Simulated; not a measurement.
Band offset of AlN/GaN (001) on SiC by the potential line-up, from a (001) superlattice of 6 double layers of AlN and 6 of GaN (both in the zinc blende type), in-plane lattice that of SiC; the cell holds Al6N12Ga6 (AlN and GaN held in this type, which need not be the stable form). Offsets are the edge of GaN less that of AlN.

Methods: PBE (plane waves to 420 eV, PAW); HSE06 (plane waves to 420 eV, PAW); HSE06 with spin-orbit coupling (plane waves to 420 eV, PAW). Geometries and values that name no level are of the first. Values not marked SOC have no spin–orbit coupling; PBE gaps are too small against experiment. Its k-point mesh 8×8×1, Fermi–Dirac width 0.01 eV. HSE06 ran on meshes of its own (6×6×1, 6×6×5, 6×6×4); its edges and gaps are taken over the mesh and over extra points off it, mostly where PBE has its edges.

```csv
quantity (eV),AlN,GaN
valence edge over the bulk's mean potential (HSE06),2.550,3.790
conduction edge over the same (HSE06),7.054,6.681
```

In the superlattice the mean electrostatic potential energy in GaN lies -0.236 eV against that in AlN (PBE).

Question: Work out the offsets and the type of alignment.

Answer: Valence: 3.790 − (2.550) + (-0.236) = +1.00 eV. Conduction: 6.681 − (7.054) + (-0.236) = -0.61 eV. The junction is type I (straddling).
